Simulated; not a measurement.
## A computed series for LaWN3: element substitutions

The reference is LaWN₃ (space group R3c, No. 161; a cell from a computed database, its experimental status unchecked).

Space group R3c, hexagonal axes (No. 161); a = b = 5.648 Å, c = 13.729 Å, α = β = 90.00°, γ = 120.00°

| atom | site | symmetry | x | y | z |
|---|---|---|---|---|---|
| La | 6a | 3. | 0.0000 | 0.0000 | 0.0368 |
| W | 6a | 3. | 0.0000 | 0.0000 | 0.2855 |
| N | 18b | 1 | 0.0026 | 0.5528 | 0.0531 |
(The calculation used a cell of 10 atoms; values per cell refer to that cell.)

Each row replaces one element on all its sites; cell and atoms are relaxed.

Level of theory: Kohn–Sham DFT with the PBEsol functional, run with PAW and 420 eV plane waves, scalar-relativistic without spin-orbit coupling.

Task: Only one of these keeps a band gap. Which?
A) W → Ge
B) W → Hf
C) W → Mo

Result: C, W → Mo. Computed: W → Mo: 1.07 eV; W → Hf: zero; W → Ge: zero

With W present, leaving out spin-orbit coupling can change the band edges. Stability against distortions was not tested. As relaxed here, LaHfN3 and LaGeN3 are hypothetical phases, not in the database extracts checked. For LaMoN3 in this form, whether it has been made was not checked. All final runs are without spin polarisation. LaHfN3 (to R-3c) and LaGeN3 (to Pm-3m) changed shape or symmetry markedly on relaxing and may have left the parent's structure type.
